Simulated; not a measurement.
Hypothetical P6_3mc GeSe, response to strain

Take GeSe (space group P6_3mc, No. 186; a = 4.7103 Å, c = 5.6848 Å; a hypothetical phase, not in the database extracts checked) as the base.

Strains are applied to the cell and any free atomic positions relax. At -5.48 % the atoms relax into the more symmetric P6_3/mmc structure, with Ge and Se in flat layers; the other cells keep P6_3mc.

Calculations: Kohn–Sham DFT with the PBEsol functional, run with PAW and 420 eV plane waves, scalar-relativistic without spin-orbit coupling, earlier PAW set.

Notes on the quantities. energy relative to the base: free energy F.

| isotropic strain (%) | energy relative to the base (meV/atom) |
|---|---|
| -5.48 | 111.1 |
| 0 | 0.0 |
| 0.38 | 0.4 |
| 2.18 | ? |
| 3.5 | 33.1 |
| 3.72 | 37.1 |
| 5.03 | 64.5 |

Q: Fit ΔE = Aε² + Bε³ (ε in %) to the rows shown and predict the withheld row.

A: Least squares on the printed values gives A = 3.10 and B = -0.11 meV/atom (largest residual 0.1 meV/atom); this predicts 13.6 meV/atom, and the run gives 13.5 meV/atom, in agreement.

The mesh was chosen for an insulator and is coarse for the gapless case. Whether these cells are dynamically stable was not tested. All final runs are without spin polarisation.
